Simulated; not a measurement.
OH on the 1x1 (0001) surface of hcp Ru, one in a 2x2 cell, energies for each (25.7 Å²). Energies are against H2O(g) − ½ H2(g), without zero-point or thermal terms; each row is named by its start. The energies lie too close together for a slab this thin to rank the sites.

Computed with PBE (plane waves to 420 eV, PAW).

Set-up: 18 atoms, 6.3 Å thick at the start under the adsorbate (thin: gaps and levels are the slab's own); mesh 6x6x1; 0.1 eV smearing; dipole correction on; 8 atoms held, the rest relaxed; each run with such symmetry as its start has; spin only in the run from the top site, no spin-orbit, no U, no dispersion correction.

A negative adsorption energy means that the adsorbate is more stable on the surface than in its reference. Heights count from the host atoms within 0.3 Å of the top one.

| starting site | E_ads (eV) | height (Å) | nearest host atom (Å) | bonded to | Δ work function (eV) | lateral drift (Å) | moment (μB) |
|---|---|---|---|---|---|---|---|
| top Ru | -0.10 | 1.73 | Ru 2.15 | 2 Ru | -0.61 | 1.4 | 0.0 |
| hollow Ru-Ru-Ru | -0.11 | 1.59 | Ru 2.20 | 3 Ru | -1.66 | 0.0 | – |
| hollow Ru-Ru-Ru over Ru at depth 2.1 Å | -0.08 | 1.56 | Ru 2.19 | 3 Ru | -1.72 | 0.0 | – |
| bridge Ru-Ru (span 2.7 Å) | -0.09 | 1.73 | Ru 2.15 | 2 Ru | -0.70 | 0.3 | – |
